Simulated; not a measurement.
**Effect of biaxial strain +1.11 %, plane normal [001], relaxed out of plane on ZrSiO4**

Take ZrSiO4 (space group I4_1/amd, No. 141; a = 6.6163 Å, c = 5.9767 Å) as the base. Axes: x, y, z lie along a, b, c of the conventional cell.

The change: tensile biaxial strain of 1.11 % in the plane normal to [001], as in epitaxy on a mismatched substrate; the out-of-plane cell vector and the atoms relax.

The values are results of PBEsol, PAW, 420 eV (without spin-orbit coupling), not measurements. k-mesh 6×6×6 (Γ-centred); smearing 0.05 eV (Fermi–Dirac).

```csv
quantity,base,changed,shift
shortest interatomic distance,163.0 pm,163.4 pm,+0.34 pm
energy relative to the base (free energy F),0 meV/atom,+3.1 meV/atom,+3.1 meV/atom
"pressure (mean of the normal stresses, compression positive)",0.00 GPa,-2.61 GPa,-2.61 GPa
band gap (an upper bound: an edge found on the path is not a true extremum; both cells),4.71 eV,4.61 eV,-0.10 eV
out-of-plane strain,–,-0.68 %,–
ratio −ε⊥/ε∥,–,0.61,–
mean in-plane stress (compression positive),–,-3.9 GPa,–
```

Final structure (turned so that z lies along the plane normal):

```yaml
crystal:
  lattice:
    - [6.68974, 0.00000, 0.00000]
    - [0.00000, 6.68974, 0.00000]
    - [3.34487, -3.34487, 2.96813]
  atoms:
    - { symbol: O, position: [0.49848, 0.31817, 0.63633] }
    - { symbol: O, position: [0.75152, 0.93183, 0.86367] }
    - { symbol: O, position: [0.38481, 0.93183, 0.86367] }
    - { symbol: O, position: [0.86519, 0.31817, 0.63633] }
    - { symbol: O, position: [0.31817, 0.49848, 0.36367] }
    - { symbol: O, position: [0.93183, 0.38481, 0.13633] }
    - { symbol: O, position: [0.93183, 0.75152, 0.13633] }
    - { symbol: O, position: [0.31817, 0.86519, 0.36367] }
    - { symbol: Si, position: [0.50000, 0.50000, 0.00000] }
    - { symbol: Si, position: [0.75000, 0.75000, 0.50000] }
    - { symbol: Zr, position: [0.25000, 0.25000, 0.50000] }
    - { symbol: Zr, position: [0.00000, 0.00000, 0.00000] }
```

Cost of the whole job for the changed cell (relaxation, final SCF and bands): around 2.6 core-minutes (rough).

Gaps are Kohn–Sham eigenvalue differences; semilocal functionals usually give less than the measured gap. Stability against distortions was not tested.
